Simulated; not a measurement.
Reference: Rb2S (Fm-3m), PBEsol, rigid bands (plane waves, PAW, scalar-relativistic); geometry: cell and atoms relaxed with PBEsol.

```xyz
3
Lattice="0.0000 3.8367 3.8367 3.8367 0.0000 3.8367 3.8367 3.8367 0.0000" Properties=species:S:1:pos:R:3 pbc="T T T"
Rb     5.7551     5.7551     5.7551
Rb     1.9184     1.9184     1.9184
S      0.0000     0.0000     0.0000
```

| Item | Result |
|---|---|
| band gap | 2.00 eV |
| electron conductivity mass | 0.34 mₑ |
| hole conductivity mass | 4.1 mₑ |
| Seebeck coefficient, n-type 1e19 cm⁻³ | -169 μV/K |

Replace Rb by Na on the same sites and relax. What happens?

Na₂S (Fm-3m): volume per atom 37.7 to 22.9 Å³; band gap rises (2.00 eV to 2.43 eV); electron conductivity mass falls (0.34 mₑ to 0.29 mₑ); hole conductivity mass falls (4.1 mₑ to 2.8 mₑ); Seebeck coefficient, n-type 1e19 cm⁻³ falls in size (-169 μV/K to -151 μV/K).

Replace Rb by Li on the same sites and relax. What happens?

Li2S (Fm-3m): volume per atom 37.7 to 15.1 Å³; band gap rises (2.00 eV to 3.20 eV); electron conductivity mass rises (0.34 mₑ to 0.40 mₑ); hole conductivity mass falls (4.1 mₑ to 1.12 mₑ); Seebeck coefficient, n-type 1e19 cm⁻³ rises in size (-169 μV/K to -278 μV/K).

Swap Rb for K, keeping the structure type. How do these values move?

K$_{2}$S (Fm-3m): volume per atom 37.7 to 32.9 Å³; band gap rises (2.00 eV to 2.35 eV); electron conductivity mass rises (0.34 mₑ to 0.36 mₑ); hole conductivity mass rises (4.1 mₑ to 12.0 mₑ); Seebeck coefficient, n-type 1e19 cm⁻³ stays about the same (-169 μV/K to -175 μV/K).

Moves up to 5 % count as about the same. Masses are for dilute carriers at 300 K, harmonic means over directions unless an axis is named. Seebeck coefficients are for the stated density at 300 K, with one relaxation time for all states and whether or not that doping can be reached. Spin-orbit coupling is left out.

Formula and space group known from diffraction (Crystallography Open Database), not checked to be the room-temperature form: K2S (Fm-3m), Li2S (Fm-3m), Na2S (Fm-3m), Rb2S (Fm-3m).
